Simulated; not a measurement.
The parent structure is BAs in the zinc blende structure (space group F-43m, No. 216; a = 4.809 Å). Axes: x, y, z lie along the cube axes.

Method: Kohn–Sham DFT with the PBE functional, run with PAW and 420 eV plane waves, spin-orbit coupling left out.

For the base:

| Item | Value |
|---|---|
| Valence-band top at Γ | 0.00, 0.00, 0.00 eV |

The change: the cell is compressed by 3.00 % along z with no lateral relaxation, atoms relaxed at fixed cell.

### Question
Predict the new valence-band top at Γ.

### Answer
The valence-band top at Γ (three highest levels, from the VBM) changes from 0.00, 0.00, 0.00 eV to 0.00, -0.29, -0.29 eV.

### Question
What does the calculation give for the stress after the change?

### Answer
The stress (xx, yy, zz, yz, xz, xy; compression positive) comes out as (2.23, 2.23, 8.30, 0.00, 0.00, 0.00) GPa.

### Question
What happens to the hole mass?

### Answer
The hole mass is 0.23 mₑ along z, 0.21 mₑ across (at Γ).

The levels and masses belong to the bands next to the band gap. The cells carry an imposed strain or load. Masses are band curvatures over ±0.01 Å⁻¹ around the edge. Stability against distortions was not tested.
